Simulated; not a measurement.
We look at the formation energy of InP (zinc blende, F-43m) from the elements. Reaction: P (black phosphorus) + In (I4/mmm) → InP (zinc blende). The sign is products less reactants. The value is per atom of the solid.

InP (zinc blende, F-43m), 2 atoms in the cell, k-point mesh 10×10×10 on the run's own vectors.
```yaml
crystal:
  lattice:
    - [0.00000, 2.94701, 2.94701]
    - [2.94701, 0.00000, 2.94701]
    - [2.94701, 2.94701, 0.00000]
  atoms:
    - { symbol: In, position: [0.00000, 0.00000, 0.00000] }
    - { symbol: P, position: [0.25000, 0.25000, 0.25000] }
```

P (black phosphorus, Cmce), 4 atoms in the cell, k-point mesh 10×8×10 on the run's own vectors. Conventional cell: a = 3.323 Å, b = 10.191 Å, c = 4.158 Å, α = β = γ = 90.00°.

In (I4/mmm), 1 atom in the cell, k-point mesh 24×24×24 on the run's own vectors. Conventional cell: a = b = 3.3743 Å, c = 4.5820 Å, α = β = γ = 90.00°.

Computed with an electronic-structure code (plane waves, PAW), its PAW set soft_1, cutoff 420 eV, 500 eV for r2SCAN. The structures are at rest with PBE+D3(BJ); other levels are single points on them. HSE06 runs on coarser k-point meshes, mended by the PBE difference between the two meshes. Some cells are metallic or hold partly filled levels, where a hybrid on a coarse mesh is less sure. Neutral cells; Fermi-Dirac smearing of at most 0.10 eV in the solids, energies taken to zero width. The lattices are those relaxed with PBE+D3(BJ), so at other levels the solids can be strained, which adds to the spread. A dispersion term (D3(BJ), or D4 for r2SCAN) was computed beside these levels and is taken off wherever the name lacks it. Nuclei at rest; no vibrational terms. The runs are scalar-relativistic, without spin-orbit coupling.

**Question.** What value does r2SCAN+D4 give?

**Answer.** -0.38 eV/atom, for P (black phosphorus) + In (I4/mmm) → InP (zinc blende).

**Question.** How does the value move with the functional?

**Answer.** 
```
Level       value (eV/atom)  less r2SCAN+D4
----------  ---------------  --------------
PBE                   -0.26            0.12
PBE+D3(BJ)            -0.20            0.18
HSE06                 -0.36            0.02
```

The levels span 0.18 eV/atom, from r2SCAN+D4 (-0.38) to PBE+D3(BJ) (-0.20).

The program is a first-principles code.
